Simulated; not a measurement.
The starting structures come from a database of crystals and need not be the phases stable at ambient conditions.

 Where the default PAW files enter, the runs use the earlier of the program's two default sets.

Inside the gap of an insulator the Bloch states are evanescent, with a wavenumber k + iκ along the transport direction.

Consider the following.

```yaml
crystal:
  lattice:
    - [5.95006, 0.00000, 0.00000]
    - [-2.97503, 6.93359, 0.00000]
    - [0.00000, 0.00000, 5.82327]
  atoms:
    - { symbol: Sr, position: [0.90708, 0.81416, 0.25000] }
    - { symbol: Sr, position: [0.09292, 0.18584, 0.75000] }
    - { symbol: Bi, position: [0.57291, 0.14582, 0.25000] }
    - { symbol: Bi, position: [0.42709, 0.85418, 0.75000] }
    - { symbol: I, position: [0.24490, 0.48980, 0.25000] }
    - { symbol: I, position: [0.75510, 0.51020, 0.75000] }
    - { symbol: O, position: [0.73273, 0.00000, 0.50000] }
    - { symbol: O, position: [0.26727, 0.00000, 0.50000] }
    - { symbol: O, position: [0.26727, 0.00000, 0.00000] }
    - { symbol: O, position: [0.73273, 0.00000, 0.00000] }
```

Space group of this cell: Cmcm. The cell is taken as given; by r2SCAN its mean pressure is -2.1 GPa.

Transport runs along the normal of the first two printed cell vectors.

No gap correction and no spin-orbit coupling; mid-gap values are interpolated between computed energies.

Q: Compute, with r2SCAN, the band gap and the smallest decay constant κ at mid-gap.

A: Gap 3.34 eV on a 6×6×6 mesh; κ = 0.309 1/Å, at (0.000, 0.500) of the in-plane reciprocal vectors. At the zone centre, at the nearest computed energy, the slowest state has κ = 0.36 1/Å.
